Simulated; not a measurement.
Start from LaOF (space group P4/nmm, No. 129; a = 4.0401 Å, c = 5.7779 Å; a cell from a computed database, its experimental status unchecked). Axes: x, y, z lie along a, b, c of the conventional cell.

Perturbation: uniaxial stress, 8 GPa compression along x; all other stress components relax to zero.

Levels (PAW): PBEsol (420 eV, without spin-orbit coupling); r2SCAN (500 eV, without spin-orbit coupling); HSE06 (420 eV, spin-orbit coupling left out).

One geometry, relaxed with PBEsol, under each level:

| level | band gap | lowest conduction level above the VBM at special points | pressure |
|---|---|---|---|
| PBEsol | 4.65 eV | R 4.68 eV; S 4.85 eV; Y 4.91 eV; Γ 4.95 eV | 2.67 GPa |
| r2SCAN | 5.15 eV | R 5.17 eV; S 5.31 eV; Y 5.46 eV; Γ 5.53 eV | 6.24 GPa |
| HSE06 | … | … | – |

**Question.** Give the withheld HSE06 results.

**Answer.** 
- HSE06, band gap: 6.44 eV
- HSE06, lowest conduction level above the VBM at special points: R 6.52 eV; S 6.52 eV; Y 6.85 eV; Γ 6.72 eV

Single points use the geometry relaxed with PBEsol. Their cutoffs differ, which shifts pressures a little. The hybrid gap comes from the SCF mesh plus the semilocal run's edge points and a few special points and is an upper bound. Load acts through the strain it causes; cell and atoms are relaxed under it. Stability under load was not tested beyond the relaxation. k-point labels follow each cell's own Brillouin zone.
